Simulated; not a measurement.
Structures of equal composition on the (111)A surface of zinc-blende ZnSe (Zn plane on top): 2x2 In adatom at H3; 2x2 In adatom at T4. The slabs share one bottom face, and each structure is named by its start. These are constructed structures in small cells; real faces may alloy, dewet or reconstruct in larger ones, and not all known structures of the face are among them. Slabs of about 14 Å with all that they carry, Fermi-Dirac smearing of 0.025 eV. Bottom of the slabs: H caps. Relaxed from the named starts with such symmetry as they have, on meshes of like density; energies extrapolated to zero smearing; no spin-orbit coupling, no U. Spin-polarised runs, if any, are marked in brackets, and their order is one that fits the cell; the others ran without spin.

Host crystal: zinc-blende ZnSe, with a band gap (PBE, scalar-relativistic without spin-orbit coupling).

All values below come from PBE (plane waves to 420 eV, PAW).

Q: Rank these by energy per 1x1 cell (lowest first), as PBE gives it.

A: 2x2 In adatom at T4 (0.000 eV (1 In–Se, 1 In–Zn bonds broke) [spin, 0.8 μB a cell], no gap over 0.04 eV on the mesh), 2x2 In adatom at H3 (0.022 eV [spin, 0.9 μB a cell], no gap over 0.04 eV on the mesh)
